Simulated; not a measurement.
Response to strain in Mg2Sn

Start from Mg2Sn (space group Fm-3m, No. 225; relaxed with 0.1 eV smearing).

```
Mg2Sn
1.0
    0.00000     3.40879     3.40879
    3.40879     0.00000     3.40879
    3.40879     3.40879     0.00000
Mg Sn
2 1
Direct
  0.25000   0.25000   0.25000
  0.75000   0.75000   0.75000
  0.00000   0.00000   0.00000
```

Cartesian axes are those of the cell as printed.

Strains are applied to the cell and any free atomic positions relax; under biaxial strain the out-of-plane vector relaxes too.

Level of theory: PBE, without spin-orbit coupling.

| biaxial strain, plane normal [001], relaxed out of plane (%) | out-of-plane strain (%) |
|---|---|
| -3 | 2.20 |
| -2.5 | ? |
| -2 | 1.46 |
| -1.5 | 1.09 |
| -1 | 0.73 |
| -0.5 | 0.35 |
| 0 | 0.00 |

Q: Fit ε⊥ = −νε + γε² (strains in %) to the rows shown and predict the withheld row.

A: Least squares on the printed values gives ν = 0.72 (the biaxial Poisson response) and γ = 0.005 (largest residual 0.01 %); this predicts 1.83 %, and the run gives 1.82 %, in agreement.

No phonon test of stability was made.
